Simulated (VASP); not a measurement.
## CsBr: stress against strain

CsBr (CsCl type, Pm-3m, 38.333 Å³/atom and stress up to 0.01 GPa in the relaxed cell, cube axes along x, y and z) under a strain ε along a cube axis (axis z), the other axes held. PBEsol in VASP (plane waves, PAW), 480 eV, 8×8×8 Γ-centred mesh, Gaussian smearing 0.05 eV; ions are relaxed, or left where forces stay under 0.02 eV/Å, within the symmetry of each cell. Stress is positive for a compressed cell.

Here s stands for strain and y for stress zz.

```csv
strain (%),stress zz (GPa)
-1.50,0.47
-1.00,0.31
-0.50,0.15
0.00,-0.01
0.50,-0.16
1.00,-0.31
1.50,-0.46
3.00,?
```

Problem. Fit y against s with a straight line, and predict the withheld value at s = 3.00.

Solution. Means: s 0, y -0.001. About the means, the sum of products is -2.1700 and the sum of squares of s is 7.0000; the slope is their ratio. Least squares gives y = -0.001 - 0.3100·s. Residuals (row less fit): 0.006, 0.001, -0.004, -0.009, -0.004, 0.001, 0.006; standard error 0.006 (degrees of freedom: 5). The slope gives the elastic constant C11 = 31.0 ± 0.2 GPa (± standard error of the fit, which holds the terms cut off). At the withheld row, y = -0.001 - 0.3100 × 3.0 = -0.931 GPa. The calculation gives -0.89 GPa, 0.041 GPa above the prediction (3.0 % of the range of y in the table). The row lies outside the fitted rows, so this is an extrapolation. From the scatter of the fitted rows alone, a prediction at this place has a standard error of 0.010 GPa, so the miss is 4.1 times that.

A polynomial of degree 2 through the 12 other runs of the series gives -0.88 there, so most of the miss is curvature that the fit leaves out. Rows are the converged runs of the series near zero and its far end, less any whose ions stayed unrelaxed beside relaxed ones; series whose fitted rows scatter by over a few per cent of the range, as at a crossing or softening among them, aren't shown in this form. Most that stay on the fit to the last digits aren't either.
